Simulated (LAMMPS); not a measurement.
Molecular dynamics of Si (diamond structure), 1728 atoms, at 1770 K and 0 GPa, heated as the crystal.

Computed with classical MD, pair style tersoff/mod/c, file Si.tersoff.modc; code LAMMPS.

Starting crystal:

```
Si
1.0
    5.43100     0.00000     0.00000
    0.00000     5.43100     0.00000
    0.00000     0.00000     5.43100
Si
8
Direct
  0.00000   0.00000   0.50000
  0.25000   0.75000   0.25000
  0.00000   0.50000   0.00000
  0.25000   0.25000   0.75000
  0.50000   0.00000   0.00000
  0.75000   0.75000   0.75000
  0.50000   0.50000   0.50000
  0.75000   0.25000   0.25000
```

Question: What does the simulation give for the mean frequency of the velocity spectrum, the volume per atom, the coordination number?

Answer: mean frequency of the velocity spectrum: 10.3 THz; volume per atom: 20.395 ± 0.004 Å³; coordination number: 4.00 (counted to 2.94 Å).

The enthalpy drifts during the constant-pressure average, but the crystal stays solid and its atoms keep their sites. The temperature lies above silicon's measured melting point, so a short run from a perfect crystal doesn't show that the solid is the stable phase here.
